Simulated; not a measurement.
# Thickness series in TaS2

Take TaS2 (space group R3m, No. 160; a cell from a computed database, its experimental status unchecked; layered, stacked along the Cartesian z axis) as the base.

```
CELL_PARAMETERS angstrom
      1.65035     0.95283     5.95913
     -1.65035     0.95283     5.95913
      0.00000    -1.90566     5.95913
ATOMIC_POSITIONS crystal
  Ta 0.16666 0.16666 0.16666
  S  0.58781 0.58781 0.58781
  S  0.41252 0.41252 0.41252
```

Free-standing slabs (3 atom(s) a layer) normal to the stacking axis with 15 Å of vacuum; in-plane cell relaxed.

Method: PBE-D3(BJ)/PAW, scalar-relativistic without spin-orbit coupling, earlier PAW set.

Notes on the quantities. layer's space group: with vacuum; excess energy per area of both faces: slab less bulk energy over the cell's area: twice a surface energy; uncertain by up to 0.2 J/m².

```csv
change,layer's space group,excess energy per area of both faces,shortest interatomic distance,thickness between the outermost nuclei
base,–,–,2.465 Å,–
1 layer,P-6m2 (No. 187),0.55 J/m²,2.472 Å,3.13 Å
2 layers,P3m1 (No. 156),0.6 J/m²,2.467 Å,9.11 Å
3 layers,P3m1 (No. 156),0.6 J/m²,2.466 Å,15.07 Å
4 layers,P3m1 (No. 156),0.6 J/m²,–,21.04 Å
```

The excess energy carries the mismatch between the slab's and the bulk's meshes. Stability against distortions was not tested. All final runs are without spin polarisation. An odd electron count without spin: TaS2. TaS2 has a high density of states at the Fermi level and may be magnetic at this level.
